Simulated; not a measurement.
Take GaCuSe₂ in the chalcopyrite structure (space group I-42d, No. 122) as the base.

```
CELL_PARAMETERS angstrom
     -2.80390     2.80390     5.54824
      2.80390    -2.80390     5.54824
      2.80390     2.80390    -5.54824
ATOMIC_POSITIONS crystal
  Cu 0.75000 0.25000 0.50000
  Cu 0.00000 0.00000 0.00000
  Ga 0.25000 0.75000 0.50000
  Ga 0.50000 0.50000 0.00000
  Se 0.12136 0.12500 0.49636
  Se 0.62864 0.62500 0.50364
  Se 0.37500 0.87864 0.00364
  Se 0.87500 0.37136 0.99636
```

Computed with r2SCAN (PAW; 500 eV plane waves; no SOC), earlier PAW set.

Before the change:

Volume per atom: 21.81 Å³
c/a ratio: 1.979

Modification: Pb takes the place of Cu on all its sites; the structure is relaxed again.

Q: Estimate the effect on the volume per atom.

A: The volume per atom grows by 6.96 Å³, from 21.81 Å³ to 28.77 Å³.

Q: Estimate the effect on the c/a ratio.

A: The c/a ratio decreases by 0.685, from 1.979 to 1.294.

No phonon test of stability was made. As relaxed here, GaPbSe2 is a hypothetical phase, not in the database extracts checked. All final runs are without spin polarisation. GaPbSe2 changed shape or symmetry markedly on relaxing and may have left the parent's structure type.
